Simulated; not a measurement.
Polymorphs of ZnS, PBEsol with spin-orbit coupling, rigid bands; geometry: cell and atoms relaxed with PBEsol.
- F-43m, primitive cell of 2: a = b = c = 3.7875 Å, α = β = γ = 60.00°
- P6_3mc, primitive cell of 4: a = b = 3.7821 Å, c = 6.2078 Å, α = β = 90.00°, γ = 120.00°

```json
[
 {"Space group": "F-43m", "volume per atom (Å³)": "19.2", "band gap": "2.07 eV", "electron conductivity mass": "0.179 mₑ", "hole conductivity mass": "0.84 mₑ", "Seebeck coefficient, n-type 1e19 cm⁻³": "-104 μV/K"},
 {"Space group": "P6_3mc", "volume per atom (Å³)": "19.2", "band gap": "2.14 eV", "electron conductivity mass": "0.182 mₑ", "hole conductivity mass": "___", "Seebeck coefficient, n-type 1e19 cm⁻³": "-106 μV/K"}
]
```

Task: Fill in the missing entries.

Result: 
- P6_3mc, hole conductivity mass: 1.15 mₑ

Masses are for dilute carriers at 300 K, harmonic means over directions unless an axis is named. Seebeck coefficients are for the stated density at 300 K, with one relaxation time for all states and whether or not that doping can be reached.

ZnS (P6_3mc) is not the form stable at room temperature and pressure; it is a metastable, high-pressure, high- or low-temperature or hypothetical form.
